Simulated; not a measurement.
Base system: PbTiO3 in the cubic perovskite structure (space group Pm-3m, No. 221; a = 3.920 Å). Axes: x, y, z lie along the cube axes.

Level of theory: DFT with PBEsol, PAW potentials and a 420 eV plane-wave cutoff, no SOC, earlier PAW set.

Perturbation: the cell is scaled by 0.9738 in all directions; the atoms relax in the strained cell.

Predict the stress tensor and what it implies for the stiffness.

Stress of the strained cell less that of the base (GPa, compression positive):
```
  18.14    0.00    0.00
   0.00   18.14    0.00
   0.00    0.00   18.14
```

Then B = −ΔP/(ΔV/V₀) with ΔV/V₀ = -0.0766 gives secant stiffness values (nonlinear terms included at this strain): B ≈ 237 GPa.

As a check, the harmonic strain energy −½ V₀ Δσ:ε is 54 meV/atom; the computed energy rise is 49 meV/atom.

Whether these cells are dynamically stable was not tested. The final runs are not spin-polarised. Many cubic perovskites are stable only at high temperature; tilts and polar distortions were not tested. This is not the structure that PbTiO3 has at room temperature and ambient pressure.
